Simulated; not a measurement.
Structures of equal composition on the (100) surface of rock-salt TiC: Cr on all Ti sites of the second plane; Cr on all Ti sites of the top plane. The slabs share one bottom face, and each structure is named by its start. These are constructed structures in small cells; real faces may alloy, dewet or reconstruct in larger ones, and not all known structures of the face are among them. Slabs of about 13 Å with all that they carry, Fermi-Dirac smearing of 0.1 eV. Bottom of the slabs: a bare face, its two planes held. Relaxed from the named starts with such symmetry as they have, on meshes of like density; energies extrapolated to zero smearing; no spin-orbit coupling, no U. Spin-polarised runs, if any, are marked in brackets, and their order is one that fits the cell; the others ran without spin.

Host crystal: rock-salt TiC, a metal or without a clear band gap (PBE).

Computed with PBE (plane waves to 420 eV, PAW).

Q: Put the candidates in order of energy per 1x1 cell, lowest first, for PBE.

A: Cr on all Ti sites of the top plane (0.000 eV [spin, 1.2 μB a cell]), Cr on all Ti sites of the second plane (0.069 eV [spin, 1.6 μB a cell])
